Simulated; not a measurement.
Results of PBE (plane waves, PAW) for antifluorite Na₂O.

Settings: plane-wave cutoff 520 eV, 10×10×10 k mesh, Fermi–Dirac smearing 0.01 eV, scalar-relativistic PAW data made under PBE.

Pressure at four volumes; x = ln(V/14.562 Å³). One pressure is withheld.

| V (Å³/atom) | x | P (GPa) |
|---|---|---|
| 13.689 | -0.0618 | ? |
| 13.980 | -0.0408 | 2.02 |
| 14.562 | 0.0000 | 0.00 |
| 15.436 | 0.0583 | -2.33 |

Task: Pass a parabola P(x) through the three rows shown, estimate the bulk modulus and its pressure derivative near zero pressure, and predict the withheld pressure.

Result: Slopes between the rows: (0.00 − (2.02))/(0.0000 − (-0.0408)) = -49.51 and (-2.33 − (0.00))/(0.0583 − (0.0000)) = -39.97 GPa. Their difference over the span 0.0991 is c = 9.54/0.0991 = 96.3 GPa, so P(x) = 2.02 + (-49.51)(x − (-0.0408)) + 96.3 (x − (-0.0408))(x − (0.0000)). At the middle row B = −dP/dx = −[-49.51 + 96.3 × 0.0408] = 45.6 GPa, and B′ = dB/dP = 2c/B = 4.2. At x = -0.0618 the parabola gives 3.18 GPa; the run gives 3.21 GPa. The Birch–Murnaghan fit to the energies at all volumes has B0 = 45.4 GPa and B′ = 4.3.

The program is a quantum-chemistry and plane-wave code.
